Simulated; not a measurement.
A run: Ti2O3 with a change (uniaxial strain ε_xx = +1.25 %); PBEsol, spin-orbit coupling left out.

Input:

Input:
```yaml
crystal:
  lattice:
    - [2.550820592, 1.4545352646, 4.6271421574]
    - [-2.550820592, 1.4545352646, 4.6271421574]
    - [0, -2.9090705293, 4.6271421574]
  atoms:
    - { symbol: Ti, position: [0.8454120638, 0.8454120638, 0.8454120638] }
    - { symbol: Ti, position: [0.1545879362, 0.1545879362, 0.1545879362] }
    - { symbol: Ti, position: [0.6545879362, 0.6545879362, 0.6545879362] }
    - { symbol: Ti, position: [0.3454120638, 0.3454120638, 0.3454120638] }
    - { symbol: O, position: [0.061806508, 0.438193492, 0.75] }
    - { symbol: O, position: [0.938193492, 0.561806508, 0.25] }
    - { symbol: O, position: [0.75, 0.061806508, 0.438193492] }
    - { symbol: O, position: [0.25, 0.938193492, 0.561806508] }
    - { symbol: O, position: [0.438193492, 0.75, 0.061806508] }
    - { symbol: O, position: [0.561806508, 0.25, 0.938193492] }
basis: { ecutwfc: 420, ecutrho_ratio: 4, xc_grid: 2, fft_grid_basis: typed }
kpoints: { mp_grid: { grid: [11, 11, 11] } }
hamiltonian:
  xc: pbesol
  dispersion: none
  pseudopotentials: { kind: paw }
scf: { occupations: { method: fermi_dirac, width: 0.05 }, convergence: { dr2_threshold: 0.000000001 } }
relax: { f_tol: 0.005, max_steps: 50 }
output: { forces: true, stress: true }
checkpoint: { write: state.ck, write_every: 1000 }
```

Output (explanatory and most iteration lines left out):

```
Relaxation: its limit of steps is 50 (relax.max_steps)
Pseudopotential: Ti, paw, valence charge 12
Pseudopotential: O, paw, valence charge 6
Crystal: 10 atoms, lattice volume = 103.007 Å³
Basis set: ecut = 420 eV, 2039 PW (Γ), exchange–correlation on 80×80×80 points (8 copies of the dense FFT grid, shifted against one another)
Bands: 52, of which v1, the nominal top of the filled ones, is band 42 counted from 1 (41 counted from 0)
Symmetry: 4 space group operations
Space group: C2/c (ITA 15), of the structure as read, at distance tolerance 4.7e-5 Å
k-points: 366 of 1331
Functional: x = pbesol(κ = 0.804, μ = 0.12345679012345678), c = pbesol(β = 0.046)
SCF iter   1: F=—  HF=-13275.428727 eV  |F-HF|=—  |Δ(HF+E_count)|=         —  Δρ=1.82e-2  dr2=2.55e-1  ethr=1.77e-3  ⟨swp⟩=5.1  Hψ=71744  notcnv=0
SCF iter   2: F=—  HF=-13275.446450 eV  |F-HF|=—  |Δ(HF+E_count)|=   1.77e-2  Δρ=2.17e-2  dr2=3.42e-1  ethr=3.03e-4  ⟨swp⟩=3.8  Hψ=48285  notcnv=0
SCF 1 converged in 8 iterations: F = -13275.358240 eV  dr2 = 6.28e-10
relax step   1: F+E_penalty+E_count = -13275.35823986 eV  Δ(F+E_penalty+E_count) = +0.000e0 eV  max|allowed force component| = 1.299e-1 eV/Å  Δτ_max = 0.0000 Å  (8 SCF iters, accepted)
Crystal: 10 atoms, lattice volume = 103.007 Å³
SCF iter   1: F=—  HF=-13275.359953 eV  |F-HF|=—  |Δ(HF+E_count)|=         —  Δρ=6.85e-4  dr2=3.50e-4  ethr=3.97e-7  ⟨swp⟩=2.0  Hψ=53065  notcnv=0
SCF iter   2: F=—  HF=-13275.359935 eV  |F-HF|=—  |Δ(HF+E_count)|=   1.79e-5  Δρ=4.48e-4  dr2=2.28e-4  ethr=3.97e-7  ⟨swp⟩=2.0  Hψ=33086  notcnv=0
SCF 2 converged in 6 iterations: F = -13275.359840 eV  dr2 = 3.54e-10
relax step   2: F+E_penalty+E_count = -13275.35983990 eV  Δ(F+E_penalty+E_count) = -1.600e-3 eV  max|allowed force component| = 6.503e-2 eV/Å  Δτ_max = 0.0059 Å  (6 SCF iters, accepted)
Crystal: 10 atoms, lattice volume = 103.007 Å³
SCF iter   1: F=—  HF=-13275.360740 eV  |F-HF|=—  |Δ(HF+E_count)|=         —  Δρ=7.54e-4  dr2=4.40e-4  ethr=4.63e-6  ⟨swp⟩=2.0  Hψ=35373  notcnv=0
SCF iter   2: F=—  HF=-13275.360711 eV  |F-HF|=—  |Δ(HF+E_count)|=   2.95e-5  Δρ=5.46e-4  dr2=3.05e-4  ethr=5.24e-7  ⟨swp⟩=2.0  Hψ=31698  notcnv=0
SCF 3 converged in 6 iterations: F = -13275.360614 eV  dr2 = 3.72e-10
relax step   3: F+E_penalty+E_count = -13275.36061448 eV  Δ(F+E_penalty+E_count) = -7.746e-4 eV  max|allowed force component| = 7.777e-3 eV/Å  Δτ_max = 0.0063 Å  (6 SCF iters, accepted)
Crystal: 10 atoms, lattice volume = 103.007 Å³
SCF iter   1: F=—  HF=-13275.360641 eV  |F-HF|=—  |Δ(HF+E_count)|=         —  Δρ=1.36e-4  dr2=1.53e-5  ethr=1.58e-7  ⟨swp⟩=2.0  Hψ=34211  notcnv=0
SCF iter   2: F=—  HF=-13275.360640 eV  |F-HF|=—  |Δ(HF+E_count)|=   8.84e-7  Δρ=1.10e-4  dr2=1.29e-5  ethr=1.82e-8  ⟨swp⟩=2.3  Hψ=35061  notcnv=0
SCF 4 converged in 5 iterations: F = -13275.360636 eV  dr2 = 3.08e-10
relax step   4: F+E_penalty+E_count = -13275.36063602 eV  Δ(F+E_penalty+E_count) = -2.154e-5 eV  max|allowed force component| = 2.152e-3 eV/Å  Δτ_max = 0.0008 Å  (5 SCF iters, accepted)
SCF converged after 5 iterations
Free energy (F): -13275.360636 eV
Internal energy: -13275.326168 eV  (E = F + TS)
E sigma→0 (E₀):  -13275.343402 eV
Entropy (-TS):   -0.034468 eV (-3.447 meV/atom)
Fermi energy:    13.534512 eV
--- Forces (eV/Å), atoms counted from 1 ---
  atom   1  Ti     0.00087425    -0.00142884    -0.00215183
  atom   2  Ti    -0.00087425     0.00142884     0.00215183
  atom   3  Ti     0.00087425     0.00142884     0.00215183
  atom   4  Ti    -0.00087425    -0.00142884    -0.00215183
  atom   5  O      0.00133257    -0.00000000    -0.00000000
  atom   6  O     -0.00133257     0.00000000     0.00000000
  atom   7  O      0.00063138    -0.00042527    -0.00179904
  atom   8  O     -0.00063138     0.00042527     0.00179904
  atom   9  O      0.00063138     0.00042527     0.00179904
  atom  10  O     -0.00063138    -0.00042527    -0.00179904
--- Stress (GPa, compression-positive) ---
       -4.329783      -0.000000      -0.000000
       -0.000000      -2.161369       0.093647
       -0.000000       0.093647      -2.099077
  P = ⅓ Tr σ = -2.8634 GPa (-28.634 kbar)
--- Relaxed structure (4 steps of the walk, 4 accepted, 0 SCFs on fresh bases) ---
  atoms:
    - { symbol: Ti, position: [0.8445018972620699, 0.8451252652230068, 0.846821818220194] }
    - { symbol: Ti, position: [0.1554981027379301, 0.15487473477699318, 0.15317818177980594] }
    - { symbol: Ti, position: [0.6548747347769932, 0.6554981027379301, 0.653178181779806] }
    - { symbol: Ti, position: [0.34512526522300685, 0.3445018972620699, 0.34682181822019403] }
    - { symbol: O, position: [0.05944355057509276, 0.44055644942490735, 0.7500000000000001] }
    - { symbol: O, position: [0.9405564494249075, 0.5594435505750928, 0.24999999999999994] }
    - { symbol: O, position: [0.7497992374049116, 0.06230702225600521, 0.43793945262983125] }
    - { symbol: O, position: [0.25020076259508844, 0.9376929777439948, 0.5620605473701686] }
    - { symbol: O, position: [0.43769297774399485, 0.7502007625950885, 0.06206054737016875] }
    - { symbol: O, position: [0.5623070222560052, 0.2497992374049115, 0.9379394526298312] }
```

Without a gap, meshes like the base's 11×11×11 leave anisotropic stresses uncertain by several tenths of a GPa, and small strain energies with them. Stability against distortions was not tested. No Hubbard U is applied, and correlation can decide whether such a compound is a metal. The final runs are not spin-polarised. The cell was made from Ti$_{2}$O$_{3}$ in the corundum structure (space group R-3c, No. 167) by this change: uniaxial strain ε_xx = +1.25 %.
